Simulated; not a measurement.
Take BAs in the zinc blende structure (space group F-43m, No. 216; a = 4.7679 Å) as the base. Axes: x, y, z lie along the cube axes.

It is then changed as follows: uniaxial strain ε_xx = +4.37 %, all other strain components held at zero; the atoms relax in the strained cell.

Levels (PAW): PBEsol (420 eV, spin-orbit coupling left out); r2SCAN (500 eV, without spin-orbit coupling); HSE06 (420 eV, spin-orbit coupling left out).

At the geometry relaxed with PBEsol, these levels gave the following band gaps, in shuffled order: (a) 0.81 eV, (b) 1.08 eV, (c) 1.53 eV.

Task: Match each gap to its level.

Result: (a) PBEsol; (b) r2SCAN; (c) HSE06.

Single points use the geometry relaxed with PBEsol. HSE06 gaps are upper bounds (no full band path). No phonon test of stability was made.
